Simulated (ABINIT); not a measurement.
ABINIT is run on AgI (P6_3mc, 8 atoms in the cell), and the run fails. The aim is a self-consistent single point with DFT, PBEsol, plane waves, PAW (JTH v2.0 PBE PAW, files made for PBE).

Cell that was meant: a = 4.4549 Å, b = 4.4549 Å, c = 15.0884 Å, α = 90.00°, β = 90.00°, γ = 120.00°.

Part of the input:

```
shiftk 0 0 0
nstep 100
tolvrs 1.0e-10
toldfe 1.0e-08
diemac 12
prtwf 0
prtden 0
```

Output, abridged:

```
 inpspheads: deduce mpsang = 3, n1xccc = 1.

=======================================================
 invars1m : enter jdtset= 0
 ingeo: takes atomic coordinates from input array xcart

--- !COMMENT
src_file: m_symfind.F90
src_line: 823
message: |
    The tolerance on symmetries =   1.000E-05 is bigger than 1.0e-8.
    In order to avoid spurious effects, the atomic coordinates have been
    symmetrized before storing them in the dataset internal variable.
    So, do not be surprised by the fact that your input variables (xcart, xred, ...)
    do not correspond exactly to the ones echoed by ABINIT, the latter being used to do the calculations.
    This is not a problem per se.
    Still, in order to avoid this symmetrization (e.g. for specific debugging/development), decrease tolsym to 1.0e-8 or lower,
    or (much preferred) use input primitive vectors that are accurate to better than 1.0e-8.
    This message will only be printed once, even if there are other datasets where tolsym is bigger than 1.0e-8.
...

 symlatt: the Bravais lattice is hP (primitive hexagonal)
 symspgr: spgroup= 186  P6_3 m c   (=C6v^4)
 symspgr: optical characteristics = uniaxial
 Optical axis (in reduced coordinates, real space ) :   0   0   1
 Perdew, Burke & Ernzerhof SOL
 J. P. Perdew, A. Ruzsinszky, G. I. Csonka, O. A. Vydrov, G. E. Scuseria, L. A. Constantin, X. Zhou, and K. Burke, Phys. Rev. Lett. 100, 136406 (2008)
 Perdew, Burke & Ernzerhof SOL
 J. P. Perdew, A. Ruzsinszky, G. I. Csonka, O. A. Vydrov, G. E. Scuseria, L. A. Constantin, X. Zhou, and K. Burke, Phys. Rev. Lett. 100, 136406 (2008)

--- !ERROR
src_file: m_invars2.F90
src_line: 3384
mpi_rank: 0
message: |
    Only one of the tolXXX variables may be defined at once.
    Action: check values of tolvrs, toldfe, tolrff and toldff.
...

 abinit_abort: decision taken to exit. Check above messages for more info
Abort(13) on node 0 (rank 0 in comm 0): application called MPI_Abort(MPI_COMM_WORLD, 13) - process 0

--- !ERROR
src_file: m_invars2.F90
src_line: 3384
mpi_rank: 0
message: |
    Only one of the tolXXX variables may be defined at once.
    Action: check values of tolvrs, toldfe, tolrff and toldff.
...
```

Read the log: what does the program object to, and what is the fix?

The fault is two stopping criteria at once. The program does not take these two tolerances for the self-consistent loop together. To fix it, keep one tolerance. The program stopped before any SCF iteration.

The sound input it was made from differs as follows (other fixes are possible):
```diff
-toldfe 1.0e-08
```

With that input, the run converged in 14 iterations: free energy E − TS -5433.91 eV; top of the valence band (on the code's own zero) -2.87 eV; gap on the k-point mesh 1.46 eV; pressure -0.35 GPa; largest force (vector length) 0.023 eV/Å (DFT, PBEsol, plane waves, PAW (JTH v2.0 PBE PAW, files made for PBE)).

On the sound input: the starting cell comes from a database of computed structures (which also holds hypothetical and non-ambient phases and stackings), without a prior relaxation at this level. Its lattice was rescaled by a random factor within 2.5 % of one. Spin-orbit coupling is off. The potentials were made for another functional than the one used.
